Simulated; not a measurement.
**InSb: strain tensor (xx, yy, zz, yz, xz, xy) = (+0.55, −2.20, +0.12, +1.11, −0.99, −0.14) %**

Consider InSb in the zinc blende structure (space group F-43m, No. 216; a = 6.635 Å). Axes: x, y, z lie along the cube axes.

The change: the symmetric strain tensor [0.0055 -0.0014 -0.0099; -0.0014 -0.0220 0.0111; -0.0099 0.0111 0.0012], atoms relaxed at fixed cell.

Computed with PBE, PAW, 420 eV (no spin-orbit coupling), earlier PAW set. k-mesh 12×12×12 (Γ-centred); smearing 0.05 eV (Fermi–Dirac).

```csv
quantity,base,changed,shift
volume per atom,36.51 Å³,35.94 Å³,-0.57 Å³
space group,F-43m (No. 216),P1 (No. 1),–
shortest interatomic distance,2.873 Å,2.846 Å,-0.027 Å
energy relative to the base (free energy F),0 meV/atom,+5.0 meV/atom,+5.0 meV/atom
"pressure (mean of the normal stresses, compression positive)",0.0 GPa,0.6 GPa,+0.6 GPa
band gap,zero,zero,–
"valley order (the lowest conduction-band minima on the path, energy above the VBM, named in the base's zone)",–,Γ 0.04 eV; L along [1-11] 0.21 eV; L along [11-1] 0.35 eV; L along [111] 0.36 eV,–
"stress (xx, yy, zz, yz, xz, xy; compression positive) (rough)",–,"(0.3, 1.0, 0.5, -0.6, 0.5, 0.1) GPa",–
```

Without a gap, meshes like the base's 12×12×12 leave anisotropic stresses uncertain by several tenths of a GPa, and small strain energies with them. Spin-orbit coupling, missing from the scalar runs, can matter with Sb. No phonon test of stability was made. The final runs are not spin-polarised. Gaps under 0.05 eV, about the width of the smearing, are given as zero. The zero or small gap of InSb can change with the level of theory.
